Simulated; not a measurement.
Smallest direct gap on the k points sampled of zinc-blende InN (metastable phase) at several levels of theory

No measured value is used here.

```json
[
 {"level (code)": "B3LYP (VWN-RPA form)", "value (eV)": "0.67", "cell (Å³/atom)": "16.01"},
 {"level (code)": "HSE06+SOC", "value (eV)": "0.51", "cell (Å³/atom)": "15.44"},
 {"level (code)": "PBE0", "value (eV)": "1.06", "cell (Å³/atom)": "15.46"},
 {"level (code)": "r²SCAN0", "value (eV)": "1.33", "cell (Å³/atom)": "15.25"},
 {"level (code)": "r²SCANh", "value (eV)": "0.40", "cell (Å³/atom)": "15.46"},
 {"level (code)": "Hartree–Fock", "value (eV)": "7.02", "cell (Å³/atom)": "15.53"}
]
```

Computed values are for a static lattice. Levels without +SOC have no spin–orbit coupling; where heavier elements are present it shifts gaps, mostly down, and can invert bands.  Values are at the level's own relaxed cell; HSE06+SOC at a fixed cell, not relaxed at this level and not confirmed as the measured one. Cutoffs and k meshes differ between the levels. The program's density-functional and Hartree–Fock values are scalar-relativistic unless marked +SOC, with PAW data made under PBE.

The program is a code for electronic structure.
